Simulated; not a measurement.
The reference is CdSiP2 in the chalcopyrite structure (space group I-42d, No. 122; a = 5.724 Å, c = 10.582 Å). Axes: x, y, z lie along a, b, c of the conventional cell.

(Cell as relaxed with PBE.)

Levels (PAW): PBE (420 eV, scalar-relativistic without spin-orbit coupling); PBEsol (420 eV, no spin-orbit coupling).

Each level relaxes its own structure.

```csv
base,PBE,PBEsol
volume per atom,21.67 Å³,20.91 Å³
lattice parameter a,5.724 Å,5.644 Å
band gap,1.42 eV,1.24 eV
```

One thing is altered: uniaxial stress, 5 GPa compression along z, with the cell and atoms free to relax against it.

| quantity | PBE | PBEsol |
|---|---|---|
| shift of the gap caused by the change | -0.97 eV | ? |
| strain response (xx, yy, zz) | (+5.43, +5.43, −13.62) % | ? |

What does PBEsol give?


- shift of the gap caused by the change, PBEsol: -1.07 eV
- strain response (xx, yy, zz), PBEsol: (+6.02, +6.02, −14.71) %

PBE's shift of the gap caused by the change lies 0.10 eV above PBEsol's. Neither level is exact; PBEsol is the comparison here, not a measurement.

Beyond what the load breaks, stability against distortions was not tested. A zero or small gap of CdSiP2 under uniaxial stress, 5 GPa compression along z can be the functional's error rather than a property of the material.
